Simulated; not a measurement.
Results of PBE0 (plane waves, PAW) for zinc-blende ZnO (metastable phase).

Run with plane-wave cutoff 460 eV, 8×8×8 k mesh, Fermi–Dirac smearing 0.01 eV, scalar-relativistic PAW data made under PBE.

The direct gap at Γ against volume; x = 100 ln(V/11.891 Å³). One gap is withheld.

| V (Å³/atom) | x | gap (eV) |
|---|---|---|
| 11.296 | -5.13 | ? |
| 11.594 | -2.53 | 3.125 |
| 11.891 | 0.00 | 3.067 |
| 12.061 | 1.42 | 3.034 |
| 12.485 | 4.87 | 2.951 |

Question: Fit a straight line to the rows shown, give the volume deformation potential and predict the withheld gap.

Answer: Means of the 4 rows: x̄ = 0.940, ȳ = 3.0442 eV. Σ(x − x̄)(y − ȳ) = -0.6730 and Σ(x − x̄)² = 28.600, so the slope is -0.0235 eV per unit of x, and dE_g/d ln V = -2.4 eV. At x = -5.13: 3.0442 + (-0.0235) × (-5.13 − (0.940)) = 3.187 eV. The run gives 3.184 eV, 0.003 eV below the line.

Measured, for comparison: band gap 3.27 eV (temperature not stated, not corrected to a static lattice, thin film (phase not grown in bulk); the source names no primary; as tabulated in Aras and Kılıç (2014), arXiv:1312.4272). Computed (at PBE0's equilibrium volume, 11.913 Å³/atom) less measured: band gap -0.21 eV.

The program is a quantum-chemistry and plane-wave code.
